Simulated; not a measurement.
Starting geometry of a relaxation of a model of amorphous Ti30O57, as a relaxation without the moments of this run left it. It is a model cell: composition and starting density were chosen by hand, and all elements were melted together. Formal charges leave 6 electrons over.

```
CELL_PARAMETERS angstrom
     10.49319     0.06065     0.14363
      0.06065    10.54094    -0.06936
      0.14363    -0.06936    10.37006
ATOMIC_POSITIONS crystal
  Ti 0.07221 0.50981 0.06392
  Ti 0.51383 0.45690 0.63349
  Ti 0.70491 0.92199 0.71027
  Ti 0.01800 0.58602 0.46766
  Ti 0.57818 0.61657 0.27926
  Ti 0.78118 0.84709 0.43017
  Ti 0.24058 0.97759 0.47092
  Ti 0.32278 0.96620 0.18981
  Ti 0.02344 0.28445 0.43687
  Ti 0.03021 0.47202 0.72602
  Ti 0.01397 0.83108 0.24473
  Ti 0.35023 0.65264 0.47114
  Ti 0.96107 0.99259 0.89428
  Ti 0.12062 0.22363 0.88707
  Ti 0.74860 0.46526 0.85170
  Ti 0.05665 0.79740 0.71743
  Ti 0.35705 0.64581 0.11446
  Ti 0.57199 0.04566 0.24904
  Ti 0.40546 0.06227 0.76739
  Ti 0.83031 0.38891 0.24914
  Ti 0.87020 0.74422 0.00205
  Ti 0.51740 0.35529 0.36719
  Ti 0.50936 0.94407 0.51013
  Ti 0.88796 0.07872 0.15901
  Ti 0.64078 0.95258 0.98047
  Ti 0.26884 0.79728 0.88730
  Ti 0.27497 0.51845 0.79754
  Ti 0.25800 0.30172 0.17803
  Ti 0.50033 0.29754 0.92755
  Ti 0.99017 0.06146 0.59747
  O  0.40433 0.33124 0.06353
  O  0.98472 0.63462 0.64026
  O  0.40789 0.99054 0.35090
  O  0.37064 0.81526 0.52299
  O  0.78270 0.01780 0.85596
  O  0.85696 0.93098 0.58633
  O  0.38220 0.90165 0.81535
  O  0.35440 0.55067 0.63227
  O  0.36031 0.36905 0.31558
  O  0.99011 0.14099 0.00946
  O  0.61811 0.84568 0.83959
  O  0.40388 0.69009 0.29559
  O  0.91236 0.44110 0.10913
  O  0.65417 0.97726 0.39239
  O  0.91174 0.80620 0.83729
  O  0.52859 0.60355 0.11117
  O  0.66045 0.50620 0.70559
  O  0.08257 0.55509 0.89658
  O  0.20342 0.69975 0.74653
  O  0.72155 0.06878 0.12005
  O  0.52442 0.12547 0.88867
  O  0.11973 0.30901 0.28959
  O  0.12424 0.12347 0.47601
  O  0.29011 0.81260 0.07723
  O  0.27058 0.14439 0.85689
  O  0.02406 0.12180 0.76236
  O  0.72749 0.82682 0.06054
  O  0.49486 0.96261 0.10099
  O  0.89691 0.38728 0.79532
  O  0.14683 0.34135 0.03079
  O  0.26801 0.12389 0.15865
  O  0.89277 0.95541 0.30413
  O  0.16766 0.90063 0.29836
  O  0.90172 0.19549 0.53370
  O  0.16970 0.36397 0.77602
  O  0.57692 0.03076 0.65846
  O  0.12497 0.89797 0.87193
  O  0.94253 0.73721 0.38941
  O  0.06825 0.41449 0.55285
  O  0.96018 0.91715 0.07771
  O  0.51169 0.54489 0.45128
  O  0.64699 0.81694 0.56363
  O  0.88011 0.22196 0.27012
  O  0.35596 0.05379 0.59107
  O  0.99560 0.68566 0.12444
  O  0.65869 0.44571 0.27518
  O  0.91409 0.45833 0.38222
  O  0.66012 0.35640 0.95178
  O  0.79387 0.60182 0.94337
  O  0.22276 0.53924 0.15446
  O  0.11328 0.90564 0.58470
  O  0.69580 0.72941 0.31900
  O  0.18247 0.62596 0.43600
  O  0.53103 0.31275 0.53926
  O  0.34163 0.62385 0.92965
  O  0.43084 0.39365 0.79201
  O  0.56320 0.20936 0.27986
```

The numbers are results of PBE, scalar-relativistic without spin-orbit coupling (plane waves to 420 eV, PAW), not measurements. Sampling: the zone centre alone; Fermi-Dirac width 0.01 eV; collinear spin, started from moments on atoms (at the end a net moment of 0.0 μB, with unpaired spins of both signs, a broken-symmetry state; no other order was tried). The cell may change its volume and shape.

Bonds are counted up to Ti-Ti 3.12 Å, Ti-O 2.60 Å, O-O 1.58 Å. Two cations that share two anions don't count as bonded, nor two that share one unless they lie closer than Ti-Ti 3.04 Å.

### Question
What does the relaxation do?

### Answer
The energy falls by 0 meV/atom in 8 steps, and the largest force component goes from 0.20 to 0.027 eV/Å. The run converged. The volume changes by +0.1 %, to 1148.2 Å³ (the energy change holds a step of up to some meV/atom where a fresh plane-wave basis is taken at the new cell). Stress components of up to 0.0 GPa stay. Mean coordination at one set of cut-offs (metal atoms count anions alone where O, N, F or Cl are present): Ti 5.17 to 5.17, O 2.72 to 2.72.

### Question
How do the atoms move (Å, apart from the cell's own change and a common shift)?

### Answer

```csv
atom,dx,dy,dz
Ti10,-0.01,-0.06,-0.03
Ti9,-0.02,-0.05,-0.02
O49,0.04,0.04,0.03
O69,-0.04,-0.02,-0.03
O32,0.05,-0.01,0.01
O59,-0.04,0.00,-0.03
O37,0.02,0.03,0.02
O47,-0.03,0.03,0.00
Ti26,0.02,0.03,0.01
O64,-0.02,-0.03,0.00
O65,-0.03,-0.01,-0.01
Ti15,-0.02,0.02,-0.01
Ti14,-0.01,-0.02,0.02
O78,-0.01,0.03,0.00
O77,0.00,0.02,-0.02
O40,0.02,-0.01,0.02
O38,-0.03,0.00,-0.01
O67,0.01,0.02,0.00
O51,0.01,0.02,0.00
O36,0.00,-0.02,0.01
Ti27,-0.02,0.01,-0.01
Ti2,-0.02,0.01,0.00
O73,0.02,0.01,0.01
Ti16,0.01,0.00,0.02
O62,0.01,0.00,0.02
Ti24,0.01,-0.01,0.01
O48,0.01,-0.01,-0.01
O44,0.00,-0.02,-0.01
O83,-0.01,0.00,-0.02
Ti19,0.01,0.02,0.00
O50,0.01,0.00,0.02
Ti30,-0.01,-0.01,0.01
Ti17,0.00,-0.01,-0.02
O86,-0.02,0.00,-0.01
O85,0.00,0.02,0.00
O45,0.01,0.00,0.01
O53,-0.02,0.00,0.01
Ti29,0.00,0.02,-0.01
O41,0.01,-0.01,0.01
O79,0.01,0.01,-0.01
Ti7,0.01,-0.01,0.00
Ti12,-0.01,0.01,-0.01
O60,0.01,0.01,-0.01
O63,0.00,0.01,-0.01
Ti4,-0.01,0.01,-0.01
O54,0.01,0.00,0.01
O43,0.01,0.00,-0.01
O74,0.01,0.00,0.00
O56,-0.01,0.00,0.00
O84,-0.01,0.01,0.00
O66,0.01,0.00,0.00
O71,-0.01,0.00,0.00
O61,0.01,0.00,0.00
Ti1,0.00,0.00,-0.01
O52,0.00,-0.01,0.00
O82,0.00,-0.01,-0.01
Ti20,0.00,0.01,-0.01
O35,0.00,0.00,0.01
O70,0.00,0.00,0.01
Ti13,-0.01,0.00,0.00
Ti3,0.00,-0.01,0.00
O31,0.00,0.01,0.00
O72,0.00,-0.01,0.01
Ti6,-0.01,-0.01,0.00
O68,0.00,-0.01,0.01
O80,0.00,0.00,-0.01
Ti25,0.01,0.00,0.01
O58,0.00,0.01,0.00
O57,0.00,0.00,0.01
O33,0.00,-0.01,0.00
Ti11,0.01,0.00,0.00
O46,0.00,-0.01,0.00
Ti21,0.00,0.00,0.01
O75,0.01,0.00,0.00
O81,0.00,-0.01,0.00
O55,0.00,0.01,0.00
Ti23,0.00,0.00,0.01
O34,0.00,0.00,0.00
Ti8,0.00,0.00,0.00
Ti18,0.00,0.00,0.00
O87,0.00,0.00,0.00
Ti5,0.00,0.00,0.00
O76,0.00,0.00,0.00
Ti22,0.00,0.00,0.00
O42,0.00,0.00,0.00
O39,0.00,0.00,0.00
Ti28,0.00,0.00,0.00
```
